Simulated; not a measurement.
This input is the reference run, MgS in the rock salt structure (space group Fm-3m, No. 225), computed with plane-wave PAW DFT at the PBE level (420 eV), spin-orbit coupling left out:

Input:
```yaml
crystal:
  lattice:
    - [0, 2.6148261104, 2.6148261104]
    - [2.6148261104, 0, 2.6148261104]
    - [2.6148261104, 2.6148261104, 0]
  atoms:
    - { symbol: S, position: [0, 0, 0] }
    - { symbol: Mg, position: [0.5, 0.5, 0.5] }
basis: { ecutwfc: 420, ecutrho_ratio: 4, xc_grid: 2, fft_grid_basis: typed }
kpoints: { mp_grid: { grid: [11, 11, 11] } }
hamiltonian:
  xc: pbe
  dispersion: none
  pseudopotentials: { kind: paw }
scf: { occupations: { method: fermi_dirac, width: 0.05 }, convergence: { dr2_threshold: 0.0000000002 } }
output: { forces: true, stress: true }
checkpoint: { write: state.ck, write_every: 1000 }
```

Q: Write the input for this change: uniaxial stress, 5 GPa tension along x, with the cell and atoms free to relax against it.

A: 
Input:
```yaml
crystal:
  lattice:
    - [0, 2.6148261104, 2.6148261104]
    - [2.6148261104, 0, 2.6148261104]
    - [2.6148261104, 2.6148261104, 0]
  atoms:
    - { symbol: S, position: [0, 0, 0] }
    - { symbol: Mg, position: [0.5, 0.5, 0.5] }
basis: { ecutwfc: 420, ecutrho_ratio: 4, xc_grid: 2, fft_grid_basis: typed }
kpoints: { mp_grid: { grid: [11, 11, 11] } }
hamiltonian:
  xc: pbe
  dispersion: none
  pseudopotentials: { kind: paw }
scf: { occupations: { method: fermi_dirac, width: 0.05 } }
relax: { f_tol: 0.005, max_steps: 50, cell: { stress_tol: 0.01, sigma_target: [-5, 0, 0, 0, 0, 0] } }
output: { forces: true, stress: true }
checkpoint: { write: state.ck, write_every: 1000 }
```
This is the input that was run.

Load acts through the strain it causes; cell and atoms are relaxed under it. sigma_target is in GPa, compression positive, in the order xx, yy, zz, yz, xz, xy. Beyond what the load breaks, stability against distortions was not tested.
